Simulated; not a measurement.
A 64-atom cell of P on the Si site in ordered Si7Ge alloy, charge +1, off equilibrium (a step of a relaxation). Method: PBE, PAW (plane waves to 420 eV). 2×2×2 shifted k-points, no spin polarisation. The relaxation began from the geometry relaxed at the charge before, with small random moves.

```
64
Lattice="11.002 0.000 0.000 0.000 11.002 0.000 0.000 0.000 11.002" Properties=species:S:1:pos:R:3 pbc="T T T"
Ge    -0.040    -0.017    -0.007
P      0.030     2.736     2.750
Si     1.392     1.366     1.396
Si     1.399     4.122     4.127
Si     2.750    -0.026     2.746
Si     2.744     2.749    -0.028
Si     4.108     1.393     4.112
Si     4.106     4.108     1.389
Ge     0.006    -0.003     5.459
Si    -0.002     2.747     8.247
Si     1.389     1.395     6.905
Si     1.391     4.112     9.601
Si     2.747    -0.004     8.256
Si     2.720     2.725     5.522
Si     4.095     1.386     9.610
Si     4.095     4.107     6.887
Ge     0.011     5.474    -0.024
Si    -0.006     8.248     2.751
Si     1.396     6.905     1.390
Si     1.394     9.602     4.102
Si     2.778     5.514     2.735
Si     2.750     8.247     0.000
Si     4.093     6.888     4.111
Si     4.099     9.616     1.388
Ge    -0.040     5.465     5.492
Si    -0.008     8.250     8.252
Si     1.398     6.883     6.886
Si     1.398     9.610     9.616
Si     2.753     5.507     8.249
Si     2.754     8.249     5.505
Si     4.105     6.894     9.612
Si     4.108     9.607     6.891
Ge     5.492     0.002    -0.004
Si     5.499     2.747     2.745
Si     6.883     1.396     1.389
Si     6.884     4.112     4.105
Si     8.217     0.009     2.743
Si     8.227     2.735    -0.024
Si     9.612     1.375     4.077
Si     9.602     4.094     1.437
Ge     5.498    -0.006     5.501
Si     5.500     2.755     8.249
Si     6.895     1.388     6.894
Si     6.904     4.111     9.609
Si     8.246     0.001     8.254
Si     8.269     2.794     5.480
Si     9.609     1.393     9.601
Si     9.608     4.110     6.901
Ge     5.503     5.498    -0.004
Si     5.500     8.248     2.754
Si     6.898     6.896     1.389
Si     6.903     9.610     4.113
Si     8.253     5.510     2.802
Si     8.252     8.248    -0.004
Si     9.601     6.905     4.103
Si     9.603     9.598     1.398
Ge     5.491     5.500     5.504
Si     5.502     8.250     8.255
Si     6.886     6.899     6.896
Si     6.895     9.605     9.609
Si     8.251     5.503     8.248
Si     8.250     8.256     5.504
Si     9.606     6.890     9.613
Si     9.597     9.611     6.887
```

**Question.** Which atoms (counted from 1) feel the largest forces, and how much energy is released by the end of this relaxation?

**Answer.** 
```csv
atom,Fx,Fy,Fz,size (eV/Å)
Si38,0.38,-0.03,0.42,0.57
Ge17,-0.09,0.17,0.52,0.55
Ge25,0.17,0.47,0.04,0.50
```
Relaxation lowers the energy by 0.13 eV.
